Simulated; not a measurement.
**Ga2O3, response to strain**

Take Ga$_{2}$O$_{3}$ (space group C2/m, No. 12) as the base.

```yaml
crystal:
  lattice:
    - [6.13895, -1.52367, 0.00000]
    - [6.13895, 1.52367, 0.00000]
    - [-1.37825, 0.00000, 5.64461]
  atoms:
    - { symbol: Ga, position: [0.09047, 0.09047, 0.79526] }
    - { symbol: Ga, position: [0.90953, 0.90953, 0.20474] }
    - { symbol: Ga, position: [0.65877, 0.65877, 0.31445] }
    - { symbol: Ga, position: [0.34123, 0.34123, 0.68555] }
    - { symbol: O, position: [0.16525, 0.16525, 0.10951] }
    - { symbol: O, position: [0.83475, 0.83475, 0.89049] }
    - { symbol: O, position: [0.17324, 0.17324, 0.56278] }
    - { symbol: O, position: [0.82676, 0.82676, 0.43722] }
    - { symbol: O, position: [0.49628, 0.49628, 0.25598] }
    - { symbol: O, position: [0.50372, 0.50372, 0.74402] }
```

Cartesian axes are those of the cell as printed.

Strains are applied to the cell and any free atomic positions relax.

Computed with PBEsol/PAW, no SOC.

```tsv
change	shortest interatomic distance	band gap
base	1.839 Å	2.22 eV
isotropic strain +4.69 %	1.891 Å	1.22 eV
uniaxial strain ε_xx = +1.29 %	[?]	[?]
tensor shear ε_xy = −0.99 %	1.839 Å	2.21 eV
tensor shear ε_xy = −0.87 %	1.839 Å	2.21 eV
```

Question: Complete the table.

Answer: 
- uniaxial strain ε_xx = +1.29 %, shortest interatomic distance: 1.844 Å
- uniaxial strain ε_xx = +1.29 %, band gap: 2.12 eV

No phonon test of stability was made.
